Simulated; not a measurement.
## BN (I-4m2): band-edge transport data

```
BN
1.0
    0.00000     1.75344     1.82523
    1.75344     0.00000     1.82523
    1.75344     1.75344     0.00000
B N
1 1
Cartesian
  0.00000   0.00000   0.00000
  0.87672   0.87672   0.91262
```

Level of theory: PBE, rigid bands (plane waves, PAW, scalar-relativistic). Condition of this run: biaxial stress in (001) of 27 GPa (compression positive) (the target of the relaxation). How the cell was made: cell and atoms relaxed with PBEsol, then loaded as said.

```
Quantity                                                                                                                                                           Value
---------------------------------------------------------------------------------------------------------------------------------------  -------------------------------
band gap                                                                                                                                                         4.15 eV
electron conductivity mass (300 K, dilute)                                                                                               0.44 (x), 0.44 (y), 0.31 (z) mₑ
hole conductivity mass (300 K, dilute)                                                                                                   0.57 (x), 0.57 (y), 0.55 (z) mₑ
effective density of states N_c (300 K)                                                                                                                      1.5e19 cm⁻³
effective density of states N_v (300 K)                                                                                                                      4.7e19 cm⁻³
density-of-states mass, electrons                                                                                                                                0.70 mₑ
density-of-states mass, holes                                                                                                                                    1.51 mₑ
Seebeck coefficient, n-type 1e19 cm⁻³, 300 K                                                                                                                   -249 μV/K
best n-type power factor at 300 K for τ = 10 fs (best axis; densities from 1e16 to 1e21 cm⁻³ tried, whether or not they can be reached)      7.4 μW/(cm·K²) at 3e19 cm⁻³
Seebeck coefficient, p-type 1e19 cm⁻³, 300 K                                                                                                                    341 μV/K
best p-type power factor at 300 K for τ = 10 fs (best axis; densities from 1e16 to 1e21 cm⁻³ tried, whether or not they can be reached)     11.9 μW/(cm·K²) at 1e20 cm⁻³
```

Rigid bands; masses and Seebeck coefficients take one relaxation time τ for all states and one kind of carrier; polarons and phonon drag are left out. Spin-orbit coupling is left out. Geometry: cell and atoms relaxed with PBEsol.
